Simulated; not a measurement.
Start of a relaxation of (Ce,Sn)O2 alloy cell CeSnO4 (monoclinic (baddeleyite) start), prepared with a machine-learned potential:

```
CELL_PARAMETERS angstrom
     10.84711     0.02767    -1.05779
      0.01116     5.23090    -0.01732
      0.25835    -0.01699     5.75817
ATOMIC_POSITIONS crystal
  Sn 0.12693 0.49868 0.65810
  Ce 0.62577 0.47856 0.72810
  Sn 0.37427 0.49471 0.31955
  Ce 0.86395 0.52810 0.28456
  Ce 0.35987 0.96897 0.78941
  Ce 0.87208 0.99859 0.79338
  Sn 0.13245 0.01896 0.17054
  Sn 0.61635 0.98777 0.19469
  O  0.04793 0.23604 0.88056
  O  0.53098 0.16542 0.90370
  O  0.46831 0.72741 0.09806
  O  0.97100 0.82188 0.10979
  O  0.46803 0.70088 0.58533
  O  0.97209 0.71406 0.59698
  O  0.04541 0.28361 0.37903
  O  0.52999 0.25161 0.39981
  O  0.20033 0.75606 0.90966
  O  0.72512 0.74809 0.97658
  O  0.28972 0.22295 0.10506
  O  0.76063 0.23216 0.07335
  O  0.28800 0.31040 0.59517
  O  0.78963 0.30548 0.58125
  O  0.22403 0.76001 0.41067
  O  0.71715 0.78961 0.45667
```

Computed with PBE (plane waves to 420 eV, PAW). Scalar-relativistic, without spin–orbit coupling; the runs are not spin-polarised; cerium has no Hubbard term. Its k-point mesh 2×4×4, Fermi–Dirac width 0.01 eV.

Held fixed: nothing of the cell; free forces relaxed under 0.03 eV/Å.

Problem. What does it relax into, and how much energy is released?

Solution. The energy falls by 0.246 eV, and the end has space group P1.

```
CELL_PARAMETERS angstrom
     10.77825     0.03475    -0.54412
      0.01749     5.27532     0.02290
      0.51878     0.02654     5.65060
ATOMIC_POSITIONS crystal
  Sn 0.12354 0.51498 0.67711
  Ce 0.62778 0.49706 0.73774
  Sn 0.37766 0.48059 0.31187
  Ce 0.87343 0.51454 0.26229
  Ce 0.37300 0.98627 0.77065
  Ce 0.88723 0.02673 0.77603
  Sn 0.13078 0.02202 0.19038
  Sn 0.61993 0.97883 0.19413
  O  0.03477 0.30009 0.94580
  O  0.53636 0.16387 0.91061
  O  0.48181 0.70439 0.07814
  O  0.96970 0.84317 0.11199
  O  0.46480 0.68311 0.57453
  O  0.96576 0.70218 0.59583
  O  0.03737 0.24082 0.44492
  O  0.51578 0.21316 0.41505
  O  0.19842 0.79534 0.89012
  O  0.73731 0.75957 0.95364
  O  0.28966 0.22289 0.10590
  O  0.75958 0.24551 0.06194
  O  0.27950 0.30937 0.60175
  O  0.77966 0.28746 0.56135
  O  0.22054 0.74148 0.39405
  O  0.71563 0.76656 0.43419
```
